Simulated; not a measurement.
Consider a 32-atom cell of Ga(As,Sb) started in the zinc blende structure, site fractions As 0.500, Sb 0.500, short-range order 0.00 among the nearest mixed sites (0 is random, a negative value favours unlike neighbours), space group C2 at the end. Its start:

```
CELL_PARAMETERS angstrom
     -5.98340     5.98372     5.98387
      5.98311    -5.98372     5.98357
      5.98340     5.98372    -5.98387
ATOMIC_POSITIONS crystal
  Ga 0.01423 0.26411 0.76406
  Ga 0.01395 0.51476 0.51418
  Ga 0.99970 0.74954 0.23617
  Ga 0.24941 0.98524 0.74919
  Ga 0.99996 0.00023 0.01378
  Ga 0.26372 0.26385 0.50048
  Ga 0.26355 0.49977 0.24973
  Ga 0.49990 0.75042 0.74955
  Ga 0.24913 0.74958 0.99948
  Ga 0.50029 0.98632 0.48614
  Ga 0.48664 0.23615 0.24988
  Ga 0.74982 0.51368 0.76397
  Ga 0.48655 0.49968 0.98611
  Ga 0.73662 0.75046 0.50016
  Ga 0.73643 0.00032 0.23688
  Ga 0.74996 0.23589 0.00013
  As 0.25324 0.51029 0.00604
  As 0.26055 0.75000 0.76055
  Sb 0.25430 0.00213 0.49835
  Sb 0.49802 0.24983 0.00184
  As 0.24724 0.25000 0.24724
  As 0.49997 0.50860 0.75013
  As 0.49378 0.74572 0.50250
  As 0.74575 0.98971 0.99296
  As 0.49152 0.99140 0.24137
  Sb 0.74806 0.25000 0.74806
  Sb 0.74622 0.49787 0.50218
  As 0.00678 0.75428 0.99807
  Sb 0.74411 0.75000 0.24411
  Sb 0.00023 0.00012 0.75846
  Sb 0.00201 0.25017 0.49818
  Sb 0.00834 0.49988 0.25011
```

The mixing enthalpy is taken against the end members in the zinc blende type, relaxed in the same cell and mesh.

The numbers are results of PBE (plane waves to 420 eV, PAW), not measurements. No spin–orbit coupling; with elements this heavy it can move edges by tenths of an eV. Its k-point mesh 3×3×3, Fermi–Dirac width 0.01 eV.

```csv
end member,weight,volume per atom (Å³),PBE gap (eV)
GaAs,0.500,23.70,0.16
GaSb,0.500,30.08,0.00
```

### Question
Predict the alloy's volume, bond lengths, mixing enthalpy and gap.

### Answer
```
Item                                                                                                    Value
----------------------------------------------------------  -------------------------------------------------
volume per atom                                                                                      26.75 Å³
Ga–Sb bonds                                                      2.667 Å on average, from 2.638 to 2.701 (32)
As–Ga bonds                                                      2.518 Å on average, from 2.476 to 2.562 (32)
mixing enthalpy per site of the mixed sublattice                                                       39 meV
departure of the mean lattice parameter from Vegard's line  under 0.15 %, inside the noise of the relaxations
PBE gap over the mesh and listed points off it                                            closed or nearly so
```
